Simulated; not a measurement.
The starting structures come from a database of crystals and need not be the phases stable at ambient conditions.

Input:

```
CELL_PARAMETERS angstrom
      2.71078     0.00000     0.00000
      0.00000     2.71078     0.00000
      0.00000     0.00000     3.73837
ATOMIC_POSITIONS crystal
  Fe 0.00000 0.00000 0.00000
  Pd 0.50000 0.50000 0.50000
```

The cell is taken as given; by PBEsol it stands under a pressure of -6.8 GPa.

Signs of the converged moments (0: under 0.4 μB), in the order of the atoms: + 0.

Imposed collinear ferromagnetic reference state. Couplings at constrained moments on a 14×14×10 mesh. Fermi-Dirac width 0.1 eV. Tables hold the largest couplings alone.

The couplings belong to E = −Σ(i≠j) J_ij e_i·e_j (unit vectors, each pair twice).

**Question.** Compute, with PBEsol, the site moments and the largest exchange couplings.

**Answer.** Moments (μB, in spheres of 0.41 times each site's shortest bond): Fe1 2.99.

```
site  partner  distance (Å)  neighbours  J (meV)
----  -------  ------------  ----------  -------
Fe1       Fe1          2.71           4     12.8
Fe1       Fe1          3.74           2     5.40
Fe1       Fe1          3.83           4     11.5
Fe1       Fe1          4.62           8     3.37
Fe1       Fe1          5.35           8    -3.03
Fe1       Fe1          5.42           4    -1.40
Fe1       Fe1          6.59           8     0.66
Fe1       Fe1          7.67           4     0.56
Fe1       Fe1          7.95           8     0.57
Fe1       Fe1          8.13           4     1.62
```

**Question.** Is this order stable, and what ordering temperature do its couplings give?

**Answer.** The imposed order is stable against small rotations, though it was not shown to be the lowest; its couplings give 660 K (Tyablikov) and 890 K (mean field) for classical moments.
